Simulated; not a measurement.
A self-consistent single point of Ba₂HfS₄ (Imm2, 7 atoms in the cell) with the unnamed code.

Computed with LDA (PW92), default PAW files made with PBE (plane waves; the unnamed code).

The change in words: 1 x 1 x 1 supercell, one S atom moved by 0.02 angstrom along z. Reference geometry:
```
Ba2HfS4
1.0
   -2.48101     2.48101     7.95029
    2.48101    -2.48101     7.95029
    2.48101     2.48101    -7.95029
Ba Hf S
2 1 4
Direct
  0.35780   0.35780   0.00000
  0.64220   0.64220   0.00000
  0.00000   0.00000   0.00000
  0.50000   0.00000   0.50000
  0.00000   0.50000   0.50000
  0.83864   0.83864   0.00000
  0.16136   0.16136   0.00000
```

Reference input (self-consistent single point, DFT, LDA (PW92), plane waves, default PAW files made with PBE): basis.ecutwfc = 420 eV; kpoints.mp_grid.grid = 7 7 7; hamiltonian.xc = lda; hamiltonian.pseudopotentials = {kind: paw} (the program's default PAW files); scf.occupations.method = fermi_dirac; scf.occupations.width = 0.05 eV. This run's input differs from it in these lines:

```diff
@@ -10,3 +10,3 @@
     - { symbol: S, position_ang: [0.000000, 2.481011, 0.000000] }
-    - { symbol: S, position_ang: [2.481011, 0.000000, 0.000000] }
+    - { symbol: S, position_ang: [2.481011, 0.000000, 0.020003] }
     - { symbol: S, position_ang: [-0.000000, 0.000000, 13.334854] }
```

Output (repeated stretches shortened):

```
SCF iter   1: F=—  HF=-30528.004446 eV  |F-HF|=—  |Δ(HF+E_count)|=         —  Δρ=6.10e-3  dr2=1.13e-1  ethr=1.77e-3  ⟨swp⟩=10.4  Hψ=12800  notcnv=0
all-band conjugate gradients solve this SCF's bands
preconditioner: auto → Resta (q_TF=auto, 2.299 Å⁻¹)
SCF iter   2: F=—  HF=-30527.979738 eV  |F-HF|=—  |Δ(HF+E_count)|=   2.47e-2  Δρ=2.73e-3  dr2=1.29e-2  ethr=1.61e-4  ⟨swp⟩=2.8  Hψ=4408  notcnv=0  defer=128
   [... lines left out ...]
SCF iter   5: F=—  HF=-30527.975994 eV  |F-HF|=—  |Δ(HF+E_count)|=   1.12e-4  Δρ=1.08e-4  dr2=2.86e-5  ethr=4.69e-7  ⟨swp⟩=2.0  Hψ=4532  notcnv=0  defer=128
SCF iter   6: F=—  HF=-30527.976124 eV  |F-HF|=—  |Δ(HF+E_count)|=   1.30e-4  Δρ=3.50e-5  dr2=3.09e-6  ethr=4.09e-8  ⟨swp⟩=2.1  Hψ=4527  notcnv=0  defer=128
SCF iter   7: F=—  HF=-30527.976125 eV  |F-HF|=—  |Δ(HF+E_count)|=   1.35e-6  Δρ=7.05e-6  dr2=1.91e-7  ethr=4.42e-9  ⟨swp⟩=2.0  Hψ=4722  notcnv=0  defer=128
SCF iter   8: F=-30527.976125 eV  HF=-30527.976125 eV  |F-HF|=6.66e-9  |Δ(HF+E_count)|=   6.74e-8  Δρ=2.21e-6  dr2=1.51e-8  ethr=1.43e-10  ⟨swp⟩=11.8  Hψ=12987  notcnv=0
SCF 1 converged in 8 iterations: F = -30527.976125 eV  dr2 = 1.51e-8
Free energy (F): -30527.976125 eV
Internal energy: -30527.976098 eV  (E = F + TS)
E sigma→0 (E₀):  -30527.976111 eV
Entropy (-TS):   -0.000028 eV (-0.004 meV/atom)
Fermi energy:    7.475030 eV
--- Forces (eV/Å), atoms counted from 1 ---
  atom   1  Ba     0.00000000     0.00000000     0.09851993
  atom   2  Ba    -0.00000000     0.00000000    -0.09269687
  atom   3  Hf     0.00000000     0.00000000     0.01322271
  atom   4  S     -0.00000000     0.00000000    -0.00992041
  atom   5  S     -0.00000000     0.00000000    -0.05245333
  atom   6  S      0.00000000     0.00000000     0.12999367
  atom   7  S     -0.00000000     0.00000000    -0.08666337
--- Stress (GPa, compression-positive) ---
       -4.347107      -0.000000      -0.000000
       -0.000000      -4.344366      -0.000000
       -0.000000      -0.000000      -4.798142
  P = ⅓ Tr σ = -4.4965 GPa (-44.965 kbar)
  The stress holds the Pulay correction. Without it, at fixed plane waves, as pw.x and ABINIT print it: P = -4.5070 GPa
```

The run converged in 8 iterations. Against the reference run the free energy is nearly the same (within 1 meV/atom), the pressure stays at -4.50 GPa, the largest force goes from 0.108 to 0.130 eV/Å and the gap on the mesh stays at 0.779 eV.

The starting cell comes from a database of computed structures (which also holds hypothetical and non-ambient phases and stackings), without a prior relaxation at this level. Its lattice was rescaled by up to half a per cent. For this run, on top of that: 1 x 1 x 1 supercell, one S atom moved by 0.02 angstrom along z. Spin-orbit coupling is off. With a pressure of about -4 GPa the cell is away from its equilibrium volume at this level. The unnamed code's pressure includes its estimate of the finite-basis (Pulay) stress.

Cost on one core of a shared machine: roughly 50 s.

Keys are those of the unnamed code.
